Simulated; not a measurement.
**A computed series for Sn: pressure series**

The parent structure is Sn in the diamond structure (space group Fd-3m, No. 227).

```
Sn
1.0
    0.00000     3.32768     3.32768
    3.32768     0.00000     3.32768
    3.32768     3.32768     0.00000
Sn
2
Direct
  0.25000   0.25000   0.25000
  0.00000   0.00000   0.00000
```

Cell and atoms are relaxed at each pressure.

Computed with an electronic-structure code, PBE, PAW, cutoff 420 eV, no spin-orbit coupling.

Only one of these has a band gap. Which?
A. pressure −2 GPa
B. pressure 30 GPa
C. pressure 50 GPa

B, pressure 30 GPa. Computed: pressure −2 GPa: zero; pressure 50 GPa: zero; pressure 30 GPa: 0.08 eV

Load acts through the strain it causes; cell and atoms are relaxed under it. Stability against distortions was not tested. Diamond-structure tin turns to the denser white tin already near ambient pressure; that phase was not computed, so the cells at 30 and 50 GPa are hypothetical. The small gap at 30 GPa holds only for this level: spin-orbit coupling, left out here, raises the valence top of Sn by more than this gap and would probably close it. PBE also tends to underestimate gaps.
